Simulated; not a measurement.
Consider MoP (space group P-6m2, No. 187; a = 3.208 Å, c = 3.173 Å; relaxed with 0.1 eV smearing). Axes: x lies along a and z along c of the hexagonal cell.

Structures relaxed with PBEsol/PAW, scalar-relativistic without spin-orbit coupling.

Base:

Simulated powder pattern, Cu Kα1, λ = 1.54056 Å (kinematic, ideal powder, no thermal factors, no anomalous dispersion; the 14 strongest lines at most, above 2 %, up to 2θ = 90°):

```tsv
2θ (°)	I/Imax (%)	hkl
28.10	18	(001)
32.20	65	(100)
43.25	100	(101)
57.41	26	(110)
58.10	8.2	(002)
65.12	9.9	(111)
67.37	7.3	(200)
68.00	14	(102)
74.52	19	(201)
86.15	17	(112)
```

After one change:

Simulated powder pattern, Cu Kα1, λ = 1.54056 Å (kinematic, ideal powder, no thermal factors, no anomalous dispersion; the 14 strongest lines at most, above 2 %, up to 2θ = 90°):

| 2θ (°) | I/Imax (%) |
|---|---|
| 28.10 | 28 |
| 32.20 | 100 |
| 43.03 | 52 |
| 43.25 | 52 |
| 43.48 | 51 |
| 57.41 | 40 |
| 58.10 | 13 |
| 67.37 | 11 |
| 67.67 | 7.4 |
| 74.20 | 10 |
| 74.52 | 9.9 |
| 74.84 | 9.8 |
| 85.85 | 8.6 |
| 86.46 | 8.5 |

### Question
What was done to the base?
(A) isotropic strain +3.43 %
(B) tensor shear ε_xz = +0.57 %
(C) isotropic strain −2.19 %
(D) uniaxial stress, 5 GPa compression along x

### Answer
B, tensor shear ε_xz = +0.57 %. Its volume per atom is 14.13 Å³ against 14.13 Å³, and its space group is C2 (No. 5).

Beyond what the load breaks, stability against distortions was not tested. The final runs are not spin-polarised.
